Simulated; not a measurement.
We look at the surface energy of the Pb(111) slab, the mean of its two faces. Reaction: 5 Pb (fcc) → cell A.

A: a slab of Pb (fcc, Fm-3m) cut along (111), 5 atoms, hexagonal cell of 3.51 Å (10.6 Å²), symmetry P-3m1, 11.2 Å thick under 16 Å of vacuum, in-plane vectors held at the crystal's; planes from bottom to top: Pb × 5; all atoms within 0.5 Å of the crystal's sites, so no reconstruction; spin state with PBE: run without spin.

The program with PAW potentials; structures come from PBE+D3(BJ) relaxations, nuclei static, no net charge. The program runs with its default PAW set. Other levels take these structures. The lattices are those relaxed with PBE+D3(BJ), so at other levels the solids can be strained, which can shift their values. A dispersion term was computed beside PBE (D3(BJ)) and r2SCAN (D4) only, and is taken off here. The runs are scalar-relativistic, without spin-orbit coupling.

Measured surface energy, not of this face alone: 0.59 J/m² (estimated from liquid surface tension; average face; sources disagree; as tabulated in arXiv:cond-mat/0110236). It is no value for one ideal face, so it sets the scale and ranks no level.

Task: What do the levels (PBE, LDA, PBEsol, RPBE, r2SCAN) give beside the measured value?

Result: 
```csv
Functional,computed (J/m²),computed less measured
PBE,0.28,-0.31
LDA,0.44,-0.15
PBEsol,0.39,-0.20
RPBE,0.19,-0.40
r2SCAN,0.31,-0.28
```

The levels span 0.25 J/m², from RPBE (0.19) to LDA (0.44).
